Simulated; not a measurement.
**Point defect Sn interstitial in silicon**

These are PBE, PAW (plane waves to 420 eV) values and carry that method's errors. Cell: 64 sites, 2×2×2 repeats of a cell of 8 atoms; final energies on a 2×2×2 shifted mesh. Site at the start: void with 4Si nearest. Charged cells carry a point-charge image correction with potential alignment at far atoms. Dielectric constants: PBE linear response of the host. Host gap at this level: 0.61 eV. A cell of this size leaves errors of a few tenths of an eV. Levels are measured in PBE's own, too narrow, gap. Spin–orbit coupling is left out, which matters for these heavy elements. Each state is the lowest found from its start.

Formation energies E_f are given with the Fermi level at the valence-band maximum. Chemical conditions: host crystal and elements as references (Δμ(Sn) = 0.00 eV; Sn taken from its element, since no compound that bounds it was computed at this level; only phases computed here count, gases as isolated molecules at 0 K). Reference phases: Sn: beta tin.

The name describes the start; the neighbours show where the atoms ended.

Charges with a result: +2, +1, 0, −1. Others weren't obtained, and one of them could lie lower, also by skipping a charge.

```json
[
 {"charge": "+2", "moment (μB)": "not spin-polarised", "point group": "Td", "largest move off a lattice site (Å)": "0.23", "neighbours of the last Sn atom of the defect at the end (Å)": "Si 2.60, Si 2.60, Si 2.60, Si 2.60", "image correction with alignment (eV)": "1.11", "E_f, host crystal and elements as references (eV)": "4.18"},
 {"charge": "+1†", "moment (μB)": "fractional", "point group": "–", "largest move off a lattice site (Å)": "0.24", "neighbours of the last Sn atom of the defect at the end (Å)": "Si 2.61, Si 2.61, Si 2.61, Si 2.61", "image correction with alignment (eV)": "0.45", "E_f, host crystal and elements as references (eV)": "–"},
 {"charge": "0†", "moment (μB)": "not spin-polarised", "point group": "–", "largest move off a lattice site (Å)": "0.27", "neighbours of the last Sn atom of the defect at the end (Å)": "Si 2.61, Si 2.61, Si 2.61, Si 2.64", "image correction with alignment (eV)": "0.00", "E_f, host crystal and elements as references (eV)": "–"},
 {"charge": "−1†", "moment (μB)": "fractional", "point group": "–", "largest move off a lattice site (Å)": "0.26", "neighbours of the last Sn atom of the defect at the end (Å)": "Si 2.62, Si 2.62, Si 2.62, Si 2.62", "image correction with alignment (eV)": "-0.23", "E_f, host crystal and elements as references (eV)": "–"}
]
```

† Not settled in this cell, so no level or formation energy is given: charge +1: fractional moment, a level filled in part, carriers not clearly localised; charge 0: a level filled in part, carriers not clearly localised, level within 0.1 eV of a band edge or past it; charge −1: fractional moment, a level filled in part, carriers not clearly localised, level within 0.1 eV of a band edge or past it.

Point groups are those of the whole cell at tolerances of 0.03 and 0.1 Å ("near" where only the looser one holds); none is given for unsettled states.
